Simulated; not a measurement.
The reference is TaC in the rock salt structure (space group Fm-3m, No. 225; a = 4.440 Å).

Levels (PAW): PBEsol (420 eV, no SOC); r2SCAN (500 eV, without spin-orbit coupling).

The geometry is relaxed with PBEsol.

```
Property          Result
---------------  -------
PBEsol pressure  0.0 GPa
```

Predict the pressure from r2SCAN.

The pressure goes from zero to 5.2 GPa.

Single points use the geometry relaxed with PBEsol. Their cutoffs differ, which shifts pressures a little. No phonon test of stability was made. The final runs are not spin-polarised. An odd electron count without spin: TaC.
